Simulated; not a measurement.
Defect calculation: V_Nb in bcc Nb

The numbers are results of PBE, PAW (plane waves to 420 eV), not measurements. Details: 54-site cell; 4×4×4 shifted k-points; start: the Nb site; finite-size errors of tenths of an eV; the relaxation kept the symmetry of the starting site.

Neighbours after relaxation, in Å: of the emptied site: Nb 2.76, Nb 2.76, Nb 2.76, Nb 2.76, Nb 2.76, Nb 2.76, Nb 2.76, Nb 2.76 (the whole first shell of a bcc site).

Formation energies E_f are those of the neutral cell. Chemical conditions: host crystal and elements as references (Δμ(Nb) = 0.00 eV; only phases computed here count, gases as isolated molecules at 0 K). Reference phases: Nb: bcc Nb.

```
charge         moment (μB)  point group  largest move off a lattice site (Å)  E_f, host crystal and elements as references (eV)
------  ------------------  -----------  -----------------------------------  -------------------------------------------------
0       not spin-polarised           Oh                                 0.11                                               2.85
```

Point groups are those of the whole cell at tolerances of 0.03 and 0.1 Å ("near" where only the looser one holds); none is given for unsettled states.

All states together cost around 6 core-minutes (rough).
